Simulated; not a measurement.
A structure of (SrTiO3)4/(SrZrO3)4 cubic perovskite (001) superlattice on SrTiO3 (SrZrO3 held in this type, which need not be the stable form; untilted and non-polar, as the cell's symmetry holds it, where a distortion can lie lower) off equilibrium:

```
CELL_PARAMETERS angstrom
      3.93647     0.00000     0.00000
      0.00000     3.93647     0.00000
      0.00000     0.00000    33.05440
ATOMIC_POSITIONS crystal
  Sr 0.00000 0.00000 0.00000
  O  0.50000 0.50000 0.00000
  Ti 0.50000 0.50000 0.05955
  O  0.50000 0.00000 0.05955
  O  0.00000 0.50000 0.05955
  Sr 0.00000 0.00000 0.11909
  O  0.50000 0.50000 0.11909
  Ti 0.50000 0.50000 0.17864
  O  0.50000 0.00000 0.17864
  O  0.00000 0.50000 0.17864
  Sr 0.00000 0.00000 0.23818
  O  0.50000 0.50000 0.23818
  Ti 0.50000 0.50000 0.29773
  O  0.50000 0.00000 0.29773
  O  0.00000 0.50000 0.29773
  Sr 0.00000 0.00000 0.35727
  O  0.50000 0.50000 0.35727
  Ti 0.50000 0.50000 0.41682
  O  0.50000 0.00000 0.41682
  O  0.00000 0.50000 0.41682
  Sr 0.00000 0.00000 0.47636
  O  0.50000 0.50000 0.47636
  Zr 0.50000 0.50000 0.54182
  O  0.50000 0.00000 0.54182
  O  0.00000 0.50000 0.54182
  Sr 0.00000 0.00000 0.60727
  O  0.50000 0.50000 0.60727
  Zr 0.50000 0.50000 0.67273
  O  0.50000 0.00000 0.67273
  O  0.00000 0.50000 0.67273
  Sr 0.00000 0.00000 0.73818
  O  0.50000 0.50000 0.73818
  Zr 0.50000 0.50000 0.80364
  O  0.50000 0.00000 0.80364
  O  0.00000 0.50000 0.80364
  Sr 0.00000 0.00000 0.86909
  O  0.50000 0.50000 0.86909
  Zr 0.50000 0.50000 0.93455
  O  0.50000 0.00000 0.93455
  O  0.00000 0.50000 0.93455
```

Level of theory: PBE (plane waves to 420 eV, PAW). No spin–orbit coupling; the runs are not spin-polarised. Its k-point mesh 6×6×1, Fermi–Dirac width 0.01 eV.

Q: What forces act on the atoms (eV/Å, in the order given), and what is the pressure?

A: 
```json
[
 {"atom": "Sr1", "Fx": "0.000", "Fy": "0.000", "Fz": "0.206"},
 {"atom": "O2", "Fx": "0.000", "Fy": "0.000", "Fz": "-0.082"},
 {"atom": "Ti3", "Fx": "0.000", "Fy": "0.000", "Fz": "-0.162"},
 {"atom": "O4", "Fx": "0.000", "Fy": "0.000", "Fz": "-0.022"},
 {"atom": "O5", "Fx": "0.000", "Fy": "0.000", "Fz": "-0.022"},
 {"atom": "Sr6", "Fx": "0.000", "Fy": "0.000", "Fz": "0.025"},
 {"atom": "O7", "Fx": "0.000", "Fy": "0.000", "Fz": "0.035"},
 {"atom": "Ti8", "Fx": "0.000", "Fy": "0.000", "Fz": "-0.002"},
 {"atom": "O9", "Fx": "0.000", "Fy": "0.000", "Fz": "-0.002"},
 {"atom": "O10", "Fx": "0.000", "Fy": "0.000", "Fz": "-0.002"},
 {"atom": "Sr11", "Fx": "0.000", "Fy": "0.000", "Fz": "0.000"},
 {"atom": "O12", "Fx": "0.000", "Fy": "0.000", "Fz": "0.000"},
 {"atom": "Ti13", "Fx": "0.000", "Fy": "0.000", "Fz": "0.002"},
 {"atom": "O14", "Fx": "0.000", "Fy": "0.000", "Fz": "0.002"},
 {"atom": "O15", "Fx": "0.000", "Fy": "0.000", "Fz": "0.002"},
 {"atom": "Sr16", "Fx": "0.000", "Fy": "0.000", "Fz": "-0.025"},
 {"atom": "O17", "Fx": "0.000", "Fy": "0.000", "Fz": "-0.035"},
 {"atom": "Ti18", "Fx": "0.000", "Fy": "0.000", "Fz": "0.162"},
 {"atom": "O19", "Fx": "0.000", "Fy": "0.000", "Fz": "0.022"},
 {"atom": "O20", "Fx": "0.000", "Fy": "0.000", "Fz": "0.022"},
 {"atom": "Sr21", "Fx": "0.000", "Fy": "0.000", "Fz": "-0.206"},
 {"atom": "O22", "Fx": "0.000", "Fy": "0.000", "Fz": "0.082"},
 {"atom": "Zr23", "Fx": "0.000", "Fy": "0.000", "Fz": "0.120"},
 {"atom": "O24", "Fx": "0.000", "Fy": "0.000", "Fz": "0.017"},
 {"atom": "O25", "Fx": "0.000", "Fy": "0.000", "Fz": "0.017"},
 {"atom": "Sr26", "Fx": "0.000", "Fy": "0.000", "Fz": "-0.019"},
 {"atom": "O27", "Fx": "0.000", "Fy": "0.000", "Fz": "-0.029"},
 {"atom": "Zr28", "Fx": "0.000", "Fy": "0.000", "Fz": "0.000"},
 {"atom": "O29", "Fx": "0.000", "Fy": "0.000", "Fz": "0.001"},
 {"atom": "O30", "Fx": "0.000", "Fy": "0.000", "Fz": "0.001"},
 {"atom": "Sr31", "Fx": "0.000", "Fy": "0.000", "Fz": "0.000"},
 {"atom": "O32", "Fx": "0.000", "Fy": "0.000", "Fz": "0.000"},
 {"atom": "Zr33", "Fx": "0.000", "Fy": "0.000", "Fz": "0.000"},
 {"atom": "O34", "Fx": "0.000", "Fy": "0.000", "Fz": "-0.001"},
 {"atom": "O35", "Fx": "0.000", "Fy": "0.000", "Fz": "-0.001"},
 {"atom": "Sr36", "Fx": "0.000", "Fy": "0.000", "Fz": "0.019"},
 {"atom": "O37", "Fx": "0.000", "Fy": "0.000", "Fz": "0.029"},
 {"atom": "Zr38", "Fx": "0.000", "Fy": "0.000", "Fz": "-0.120"},
 {"atom": "O39", "Fx": "0.000", "Fy": "0.000", "Fz": "-0.017"},
 {"atom": "O40", "Fx": "0.000", "Fy": "0.000", "Fz": "-0.017"}
]
```

Pressure: 9.06 GPa.
